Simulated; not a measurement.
Band gap of SrScHO₂ (model structure, started from the SrVO2H type, P4/mmm, No. 123, 5 atoms in the cell) at several levels of theory

No measured value is used here.

```tsv
level (code)	value (eV)	cell (Å³/atom)
LDA	2.07	12.35
PBE+SOC	___	12.75
PBEsol+SOC	___	12.75
r²SCAN+SOC	2.89 (indirect)	12.75
dielectric-dependent PBEsol hybrid	3.94	12.75
HSE06+SOC	3.72 (indirect)	12.75
PBE0	4.44	12.75
```

Q: What belongs in the gaps?

A: 
- PBE+SOC, value (eV): 2.38 (indirect)
- PBEsol+SOC, value (eV): 2.22 (indirect)

Computed values are for a static lattice. Spin–orbit coupling is included only where a level's name says +SOC; with heavier elements it mostly lowers gaps and can invert bands.  The dielectric-dependent PBEsol hybrid took an exact-exchange fraction of 0.209 (1/ε∞ as computed). Values are at the PBEsol cell; LDA at the level's own equilibrium cell. Cutoffs and k meshes differ between the levels. The program's density-functional and Hartree–Fock values are scalar-relativistic unless marked +SOC, with PAW data made under PBE.

A model structure was made by putting elements into a prototype or built by hand; it is no filed structure, need not be a known phase, and can be a saddle point held by its symmetry.
